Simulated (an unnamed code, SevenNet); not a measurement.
Enthalpy of formation of CsCl-type CoGa at several levels of theory

No measured value is used here.

```csv
level (code),value (eV/atom)
SevenNet-0 (SevenNet),…
PBE (unnamed code),-0.255
rVV10 (unnamed code),-0.202
r²SCAN (unnamed code),-0.175
HSE06 (unnamed code),-0.117
```

Problem. What belongs in the gaps?

Solution. 
- SevenNet-0 (SevenNet), value (eV/atom): -0.297

HSE06: hybrids on metals are sensitive to the k mesh and can open a false gap. Each level is taken at its own relaxed cells, except that the hcp Co reference under HSE06 is a single-point run, not relaxed at that level. The unnamed code's density-functional and Hartree–Fock values are scalar-relativistic unless marked +SOC, with PAW data made under PBE.

Machine-learned potentials (SevenNet-0) are trained on DFT data, which may include these solids.

The unnamed code is an electronic-structure program.
